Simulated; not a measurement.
Carrier properties of AlAs under load (space group I-4m2)

Given:

```yaml
crystal:
  lattice:
    - [0.00000, 2.88841, 2.78962]
    - [2.88841, 0.00000, 2.78962]
    - [2.88841, 2.88841, 0.00000]
  atoms:
    - { symbol: Al, position: [0.00000, 0.00000, 0.00000] }
    - { symbol: As, position: [0.75000, 0.75000, 0.75000] }
```

The numbers are results of r2SCAN with spin-orbit coupling, rigid bands (plane waves, PAW), not measurements. Condition of this run: biaxial stress xx = yy = -2 GPa (compression positive) (the target of the relaxation). Geometry: cell and atoms relaxed with r2SCAN, then loaded as said.

```
Quantity                                                                                                                                                          Result
---------------------------------------------------------------------------------------------------------------------------------------  -------------------------------
band gap                                                                                                                                                         1.56 eV
electron conductivity mass (300 K, dilute)                                                                                               0.27 (x), 0.27 (y), 0.90 (z) mₑ
hole conductivity mass (300 K, dilute)                                                                                                   0.57 (x), 0.57 (y), 0.34 (z) mₑ
effective density of states N_c (300 K)                                                                                                                      6.6e18 cm⁻³
effective density of states N_v (300 K)                                                                                                                      7.3e18 cm⁻³
density-of-states mass, electrons                                                                                                                                0.41 mₑ
density-of-states mass, holes                                                                                                                                    0.44 mₑ
Seebeck coefficient, n-type 1e19 cm⁻³, 300 K                                                                                                                   -190 μV/K
best n-type power factor at 300 K for τ = 10 fs (best axis; densities from 1e16 to 1e21 cm⁻³ tried, whether or not they can be reached)      7.1 μW/(cm·K²) at 3e20 cm⁻³
Seebeck coefficient, p-type 1e19 cm⁻³, 300 K                                                                                                                    239 μV/K
```

Rigid bands; masses and Seebeck coefficients take one relaxation time τ for all states and one kind of carrier; polarons and phonon drag are left out.
